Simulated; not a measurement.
The parent structure is Ni in the fcc (Cu type) structure (space group Fm-3m, No. 225; a = 3.463 Å; ferromagnetic).

The other end (x = 1) is Fe in the fcc (Cu type) structure (space group Fm-3m, No. 225; non-magnetic): 9.87 Å³/atom, gap zero; this end may not be an ambient phase.

The values are results of PBEsol (plane waves to 420 eV, PAW, scalar-relativistic without spin-orbit coupling), not measurements.

Base values:

The largest site moment comes out as 0.65 μB, the shortest interatomic distance is 2.449 Å and the magnetic state comes out as ferromagnetic.

Modification: Fe replaces 75.0 % of the Ni, ordered in a cell of 4 atoms (starting symmetry Cmmm) and fully relaxed.

Starting cell:

```xyz
4
Lattice="0.0000 -1.7099 -1.7099 -3.4198 1.7099 -1.7099 3.4198 1.7099 -1.7099" Properties=species:S:1:pos:R:3 pbc="T T T"
Ni     0.0000     0.0000     0.0000
Fe    -1.7099     1.7099    -3.4198
Fe    -1.7099     0.0000    -1.7099
Fe     0.0000     1.7099    -1.7099
```

Q: What happens to the largest site moment, mixing energy, shortest interatomic distance and magnetic state?

A: The largest site moment goes up by 1.27 μB to 1.92 μB; the mixing energy comes out as +0.02 eV/atom (to 0.01 eV only: unlike meshes or grids); the shortest interatomic distance decreases by 0.022 Å (2.449 Å → 2.427 Å); the magnetic state becomes ferrimagnetic (base: ferromagnetic).

Other magnetic orders, which the real material may have, were not ruled out. Each cell is one ordered arrangement of few atoms, which overstates ordering effects compared with a random alloy. No phonon test of stability was made. Starting moments died away, wholly or in part, for x(Fe) = 0.75, 4 atoms, Cmmm and Ni → Fe; another magnetic solution may exist. Spin-polarised in the final run: Fe3Ni and base; the other runs are not. This is not the structure that Fe has at room temperature and ambient pressure.

The program is a code for electronic structure.
